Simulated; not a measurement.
**Nearest-neighbour hop of the Rb vacancy in RbCl (Fm-3m), charge state -1**

Defect: Rb vacancy in RbCl (Fm-3m), charge state -1. All values below come from PBE, PAW (plane waves to 420 eV).

64-site cell at the relaxed PBE lattice, the Γ point alone, smearing 0.01 eV, spin-restricted, no finite-size correction. Energies are static. The charge state is imposed; whether it is stable for some Fermi level was not computed. Forms of the defect that were not tried may lie lower.

Barriers: single points on a 2×2×2 k-point mesh shifted by half a step at the bands' geometries.

| Route | Start site over the lowest site run (eV) | Hop (Å) | Forward barrier (eV) | Backward barrier (eV) | Neighbours at the start | Neighbours at the saddle | Saddle order | Forward, on the band's own sampling (eV) |
|---|---|---|---|---|---|---|---|---|
| a nearby Rb atom hops onto the vacant site | 0.00 | 4.51 | 0.64 | 0.64 | 2 Cl at 3.28, Cl at 3.36, Cl at 3.37, Cl at 3.41, Cl at 3.43 Å | 2 Cl at 3.00 Å | not checked, on a symmetry element | 0.61 |

Paths come from climbing-image nudged elastic band runs.  A band can be held on a symmetry element, so unchecked saddle points there may be too high.
